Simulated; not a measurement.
Base system: HgS in the zinc blende structure (space group F-43m, No. 216; a = 5.992 Å). Axes: x, y, z lie along the cube axes.

Computed with an electronic-structure code, PBE, PAW, cutoff 420 eV, spin-orbit coupling left out.

For the base:

The volume per atom is 26.89 Å³ and the band gap comes out as zero. The pressure is 0.0 GPa.

Modification: compressive biaxial strain of 0.83 % in the plane normal to [111], as in epitaxy on a mismatched substrate; the out-of-plane cell vector and the atoms relax.

**Question.** Estimate the effect on the volume per atom, band gap and pressure.

**Answer.** The volume per atom decreases by 0.26 Å³ (26.89 Å³ → 26.63 Å³); the band gap remains zero; the pressure (mean of the normal stresses, compression positive) goes from zero to 0.5 GPa.

Spin-orbit coupling, missing from the scalar runs, can matter with Hg. No phonon test of stability was made. All final runs are without spin polarisation. A zero or small gap of HgS can be the functional's error rather than a property of the material.
